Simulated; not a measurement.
Start of a relaxation of hcp Hf (0 0 1) on cubic KTaO3 (1 1 1) (film strained to the substrate, started from cuts of the bulks and a machine-learned relaxation; slabs K6O18Ta5 and Hf12, which can lie off the formulas), prepared with a machine-learned potential:

```
CELL_PARAMETERS angstrom
      5.69164     0.00000     0.02642
     -2.84582     4.92910    -0.01481
     -0.36169     1.63346    22.95129
ATOMIC_POSITIONS crystal
  K  0.59221 0.08366 0.04560
  O  0.60756 0.59429 0.03115
  O  0.08808 0.07489 0.03120
  O  0.08902 0.59301 0.03193
  K  0.24668 0.38708 0.13773
  Ta 0.91930 0.73602 0.09055
  O  0.24804 0.88799 0.13822
  O  0.74571 0.38543 0.13818
  O  0.74577 0.88754 0.13808
  K  0.90072 0.68676 0.24094
  Ta 0.57365 0.03669 0.19069
  O  0.90094 0.18665 0.24095
  O  0.40067 0.68658 0.24094
  O  0.40084 0.18670 0.24093
  K  0.55504 0.98662 0.34252
  Ta 0.22827 0.33683 0.29163
  O  0.55550 0.48662 0.34255
  O  0.05535 0.98657 0.34251
  O  0.05529 0.48667 0.34255
  K  0.21041 0.28699 0.44573
  Ta 0.88300 0.63725 0.39255
  O  0.20945 0.78624 0.44551
  O  0.71135 0.28888 0.44555
  O  0.71090 0.78637 0.44520
  K  0.86943 0.59564 0.53675
  Ta 0.53969 0.93880 0.49302
  O  0.85389 0.07782 0.55238
  O  0.37616 0.60057 0.55235
  O  0.37223 0.07655 0.55243
  Hf 0.84226 0.46741 0.67122
  Hf 0.52617 0.89804 0.62560
  Hf 0.19860 0.23876 0.60414
  Hf 0.37033 0.55286 0.72904
  Hf 0.02016 0.95833 0.72385
  Hf 0.61984 0.15083 0.77532
  Hf 0.10831 0.63958 0.83720
  Hf 0.62322 0.65122 0.85011
  Hf 0.12935 0.15188 0.85146
  Hf 0.26855 0.43967 0.97667
  Hf 0.94189 0.77254 0.96126
  Hf 0.61219 0.12362 0.90764
```

All values below come from PBE (plane waves to 420 eV, PAW). Scalar-relativistic, without spin–orbit coupling; the runs are not spin-polarised. Its k-point mesh 5×5×1, Fermi–Dirac width 0.05 eV.

Held fixed: cell quantities a, b, gamma; free forces relaxed under 0.04 eV/Å.

### Question
What does it relax into, and how much energy is released?

### Answer
The energy falls by 1.443 eV, and the end has space group P1.

```
CELL_PARAMETERS angstrom
      5.69130     0.00039     0.06766
     -2.84490     4.92806    -0.12544
     -0.19626     1.21408    23.16697
ATOMIC_POSITIONS crystal
  K  0.60033 0.03929 0.04579
  O  0.61603 0.56029 0.03475
  O  0.08127 0.02001 0.03144
  O  0.08507 0.55566 0.03050
  K  0.25621 0.36031 0.14190
  Ta 0.92508 0.69929 0.09466
  O  0.25765 0.86125 0.13864
  O  0.75770 0.36107 0.13915
  O  0.76021 0.86200 0.14032
  K  0.91281 0.67768 0.24258
  Ta 0.58391 0.01790 0.19393
  O  0.91169 0.17821 0.24154
  O  0.41221 0.67829 0.24110
  O  0.41225 0.17768 0.24089
  K  0.57019 0.99569 0.34154
  Ta 0.24155 0.33683 0.29207
  O  0.57140 0.49496 0.34254
  O  0.07081 0.99508 0.34299
  O  0.07066 0.49575 0.34319
  K  0.22684 0.31346 0.44214
  Ta 0.89919 0.65582 0.39020
  O  0.22541 0.81249 0.44547
  O  0.72578 0.31279 0.44503
  O  0.72203 0.81105 0.44370
  K  0.88366 0.63562 0.53832
  Ta 0.55819 0.97468 0.48945
  O  0.86749 0.11096 0.54918
  O  0.39987 0.65436 0.55273
  O  0.40082 0.12075 0.55365
  Hf 0.90633 0.48458 0.68424
  Hf 0.53871 0.94632 0.62376
  Hf 0.20795 0.29019 0.59716
  Hf 0.42930 0.53627 0.73479
  Hf 0.98920 0.00612 0.71514
  Hf 0.51478 0.06668 0.77220
  Hf 0.96852 0.60831 0.81189
  Hf 0.49397 0.66860 0.86898
  Hf 0.05382 0.13863 0.84932
  Hf 0.27520 0.38366 0.98681
  Hf 0.94529 0.72820 0.96038
  Hf 0.57661 0.18960 0.89978
```
